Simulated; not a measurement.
A run: Al2Cu with a change (Ga on a Cu site (arrangement A)); PBE (plane waves to 420 eV, PAW, without spin-orbit coupling).

Input:

Input:
```yaml
crystal:
  lattice:
    - [0, 6.0595843026, 0]
    - [6.0595843026, 0, 0]
    - [3.0297921513, 3.0297921513, -7.311767721]
  atoms:
    - { symbol: Al, position: [0.6577628154, 0.1556354023, 0.0024853068] }
    - { symbol: Al, position: [0.9905522045, 0.4977707537, 0.3284931177] }
    - { symbol: Al, position: [0.3230649009, 0.826458813, 0.6644300116] }
    - { symbol: Al, position: [0.5156782315, 0.3236119629, 0.6676246221] }
    - { symbol: Al, position: [0.8442870573, 0.6579389273, -0.0017776839] }
    - { symbol: Al, position: [0.1760202256, 0.9884392744, 0.3362935431] }
    - { symbol: Al, position: [0.1558555934, 0.3395166762, 0.0020208641] }
    - { symbol: Al, position: [0.4840076641, 0.6742342635, 0.3323650148] }
    - { symbol: Al, position: [0.8277616355, 0.0053475779, 0.6659870548] }
    - { symbol: Al, position: [0.0072358277, 0.5076789982, 0.6630049677] }
    - { symbol: Al, position: [0.3462024575, 0.8381855179, 0.001230341] }
    - { symbol: Al, position: [0.6751175439, 0.1808838747, 0.3311450982] }
    - { symbol: Ga, position: [0.0886510613, 0.0869956726, 0.8293749725] }
    - { symbol: Cu, position: [0.4148191718, 0.4179707856, 0.1687949937] }
    - { symbol: Cu, position: [0.7537933191, 0.749376258, 0.4990852534] }
    - { symbol: Cu, position: [0.2505364425, 0.2511974913, 0.4970938549] }
    - { symbol: Cu, position: [0.5871684425, 0.5862295868, 0.8295527284] }
    - { symbol: Cu, position: [0.9199638914, 0.9220425791, 0.1657063] }
basis: { ecutwfc: 420, ecutrho_ratio: 4, xc_grid: 2, fft_grid_basis: typed }
kpoints: { mp_grid: { grid: [6, 6, 6] } }
hamiltonian:
  xc: pbe
  dispersion: none
  pseudopotentials: { kind: paw }
scf: { occupations: { method: fermi_dirac, width: 0.05 }, convergence: { dr2_threshold: 0.0000000018 } }
relax: { f_tol: 0.02, max_steps: 45 }
output: { forces: true, stress: true }
checkpoint: { write: state.ck, write_every: 1000 }
```

Output (explanatory and most iteration lines left out):

```
Relaxation: its limit of steps is 45 (relax.max_steps)
Pseudopotential: Al, paw, valence charge 3
Pseudopotential: Ga, paw, valence charge 13
Pseudopotential: Cu, paw, valence charge 19
Crystal: 18 atoms, lattice volume = 268.478 Å³
Basis set: ecut = 420 eV, 5201 PW (Γ), exchange–correlation on 90×90×120 points (8 copies of the dense FFT grid, shifted against one another)
Bands: 90, of which v1, the nominal top of the filled ones, is band 72 counted from 1 (71 counted from 0)
Symmetry: 1 space group operations
Space group: P1 (ITA 1), of the structure as read, at distance tolerance 6.5e-5 Å
k-points: 112 of 216 (time reversal used)
Functional: x = pbe(κ = 0.804, μ = 0.2195149727645171), c = pbe(β = 0.06672455060314922)
SCF iter   1: F=—  HF=-43360.829317 eV  |F-HF|=—  |Δ(HF+E_count)|=         —  Δρ=4.42e-3  dr2=6.65e-2  ethr=1.77e-3  ⟨swp⟩=6.0  Hψ=40383  notcnv=0  defer=212
SCF iter   2: F=—  HF=-43360.824537 eV  |F-HF|=—  |Δ(HF+E_count)|=   4.78e-3  Δρ=1.24e-3  dr2=1.45e-2  ethr=4.61e-5  ⟨swp⟩=2.9  Hψ=17164  notcnv=0  defer=664
SCF 1 converged in 10 iterations: F = -43360.821026 eV  dr2 = 7.79e-10
relax step   1: F+E_penalty+E_count = -43360.82102572 eV  Δ(F+E_penalty+E_count) = +0.000e0 eV  max|allowed force component| = 6.893e-1 eV/Å  Δτ_max = 0.0000 Å  (10 SCF iters, accepted)
Crystal: 18 atoms, lattice volume = 268.478 Å³
SCF iter   1: F=—  HF=-43361.104819 eV  |F-HF|=—  |Δ(HF+E_count)|=         —  Δρ=4.11e-3  dr2=1.13e-1  ethr=8.13e-5  ⟨swp⟩=1.0  Hψ=34061  notcnv=0  defer=805
SCF iter   2: F=—  HF=-43361.089361 eV  |F-HF|=—  |Δ(HF+E_count)|=   1.55e-2  Δρ=2.38e-3  dr2=5.36e-2  ethr=7.83e-5  ⟨swp⟩=1.0  Hψ=9253  notcnv=0  defer=805
SCF 2 converged in 11 iterations: F = -43361.077339 eV  dr2 = 1.79e-10
relax step   2: F+E_penalty+E_count = -43361.07733884 eV  Δ(F+E_penalty+E_count) = -2.563e-1 eV  max|allowed force component| = 2.263e-1 eV/Å  Δτ_max = 0.0819 Å  (11 SCF iters, accepted)
Crystal: 18 atoms, lattice volume = 268.478 Å³
SCF iter   1: F=—  HF=-43361.130485 eV  |F-HF|=—  |Δ(HF+E_count)|=         —  Δρ=4.71e-3  dr2=4.71e-2  ethr=2.79e-4  ⟨swp⟩=3.9  Hψ=20707  notcnv=0  defer=828
SCF iter   2: F=—  HF=-43361.117406 eV  |F-HF|=—  |Δ(HF+E_count)|=   1.31e-2  Δρ=2.59e-3  dr2=1.74e-2  ethr=3.27e-5  ⟨swp⟩=1.0  Hψ=11651  notcnv=0  defer=828
SCF 3 converged in 11 iterations: F = -43361.111321 eV  dr2 = 4.60e-11
relax step   3: F+E_penalty+E_count = -43361.11132128 eV  Δ(F+E_penalty+E_count) = -3.398e-2 eV  max|allowed force component| = 6.129e-2 eV/Å  Δτ_max = 0.0456 Å  (11 SCF iters, accepted)
Crystal: 18 atoms, lattice volume = 268.478 Å³
SCF iter   1: F=—  HF=-43361.112607 eV  |F-HF|=—  |Δ(HF+E_count)|=         —  Δρ=5.72e-4  dr2=1.01e-3  ethr=5.09e-6  ⟨swp⟩=2.1  Hψ=19027  notcnv=0  defer=826
SCF iter   2: F=—  HF=-43361.112397 eV  |F-HF|=—  |Δ(HF+E_count)|=   2.11e-4  Δρ=3.13e-4  dr2=4.41e-4  ethr=7.01e-7  ⟨swp⟩=1.0  Hψ=11648  notcnv=0  defer=826
SCF 4 converged in 8 iterations: F = -43361.112154 eV  dr2 = 4.20e-10
relax step   4: F+E_penalty+E_count = -43361.11215441 eV  Δ(F+E_penalty+E_count) = -8.331e-4 eV  max|allowed force component| = 1.229e-3 eV/Å  Δτ_max = 0.0062 Å  (8 SCF iters, accepted)
SCF converged after 8 iterations
Free energy (F): -43361.112154 eV
Internal energy: -43361.077838 eV  (E = F + TS)
E sigma→0 (E₀):  -43361.094996 eV
Entropy (-TS):   -0.034316 eV (-1.906 meV/atom)
[...]
  atom   9  Al     0.00051762    -0.00050785    -0.00039302
  atom  10  Al     0.00057357     0.00058261    -0.00041730
  atom  11  Al     0.00025757     0.00030280     0.00030437
  atom  12  Al    -0.00012736    -0.00010025     0.00007746
  atom  13  Ga     0.00008182    -0.00095915     0.00008884
  atom  14  Cu    -0.00050163    -0.00006429     0.00110996
  atom  15  Cu     0.00030761     0.00038724    -0.00122892
  atom  16  Cu     0.00063904     0.00053766    -0.00061790
  atom  17  Cu     0.00012712    -0.00003854     0.00011609
  atom  18  Cu    -0.00067507     0.00015213     0.00055503
--- Stress (GPa, compression-positive) ---
        2.392222       0.000041      -0.000045
        0.000041       2.392396      -0.000191
       -0.000045      -0.000191       3.225981
  P = ⅓ Tr σ = 2.6702 GPa (26.702 kbar)
--- Relaxed structure (4 steps of the walk, 4 accepted, 0 SCFs on fresh bases) ---
  atoms:
    - { symbol: Al, position: [0.6423604231420942, 0.16117585473667614, 0.006238566712178353] }
    - { symbol: Al, position: [0.9924337711318261, 0.4919578658900609, 0.33236161638563233] }
    - { symbol: Al, position: [0.3354619495753257, 0.8156259235019089, 0.6585381435205966] }
    - { symbol: Al, position: [0.526415952486775, 0.3349771490608714, 0.6585267627589206] }
    - { symbol: Al, position: [0.8332119901198081, 0.6418617805466419, 0.006231890985401829] }
    - { symbol: Al, position: [0.17628973404885442, 0.99192708294033, 0.33237590981725723] }
    - { symbol: Al, position: [0.16163541534729203, 0.35207823484820927, 0.006235300887554189] }
    - { symbol: Al, position: [0.4924191611691422, 0.6757848202426204, 0.33239015539333505] }
    - { symbol: Al, position: [0.8161941326928681, 0.006545557018106718, 0.6585428770085571] }
    - { symbol: Al, position: [0.007040845242634819, 0.5258465816525952, 0.6585305288779296] }
    - { symbol: Al, position: [0.35258192612199285, 0.8327571743953653, 0.0062299079903185275] }
    - { symbol: Al, position: [0.6762764208433074, 0.17580076798329294, 0.332404583612625] }
    - { symbol: Ga, position: [0.08442307748575079, 0.0838547775892386, 0.8323849393447657] }
    - { symbol: Cu, position: [0.4145059408198945, 0.4140333470952899, 0.17208934556664982] }
    - { symbol: Cu, position: [0.7541885853262735, 0.7537026784181573, 0.49267755365880994] }
    - { symbol: Cu, position: [0.248630260366472, 0.24812011687520946, 0.503781131063387] }
    - { symbol: Cu, position: [0.5843545947518, 0.5838544583516238, 0.8323851061227827] }
    - { symbol: Cu, position: [0.9200543052278888, 0.919610244253802, 0.16098604119329862] }
```

In so small a cell the defect repeats every few ångströms: this is an ordered compound, not a dilute defect. The final runs are not spin-polarised. The cell was made from Al2Cu (space group I4/mcm, No. 140) by this change: Ga on a Cu site. The defect cell is not spin-polarised.
